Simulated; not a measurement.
Consider C (space group Ia-3, No. 206; a = 4.449 Å; a hypothetical phase, not in the database extracts checked). Axes: x, y, z lie along the cube axes.

Level of theory: Kohn–Sham DFT with the PBEsol functional, run with PAW and 420 eV plane waves, no spin-orbit coupling.

Before the change:

| Quantity | Value |
|---|---|
| Valley order | H along ⟨100⟩ 2.30 eV; a point along ⟨110⟩, about 0.9 Å⁻¹ from Γ 3.69 eV |

Now apply this change: the symmetric strain tensor [0.0107 -0.0008 -0.0011; -0.0008 -0.0087 0.0054; -0.0011 0.0054 -0.0029]; the atoms relax in the strained cell.

Question: Predict the new energy relative to the base, valley order and hole mass.

Answer: The energy rises by 4.9 meV/atom; the valley order (the lowest conduction-band minima on the path, energy above the VBM, named in the base's zone) goes from H along ⟨100⟩ 2.30 eV; a point along ⟨110⟩, about 0.9 Å⁻¹ from Γ 3.69 eV to H along [001] 2.20 eV; a point along [10-1], about 0.9 Å⁻¹ from Γ 3.46 eV; a point along [011], about 0.9 Å⁻¹ from Γ 3.47 eV; a point along [101], about 0.9 Å⁻¹ from Γ 3.51 eV; the hole mass comes out as 0.91 mₑ along x, 0.26 mₑ along y, 0.82 mₑ along z (at H).

The levels and masses belong to the bands next to the band gap. Masses are band curvatures over ±0.01 Å⁻¹ around the edge. Whether these cells are dynamically stable was not tested.
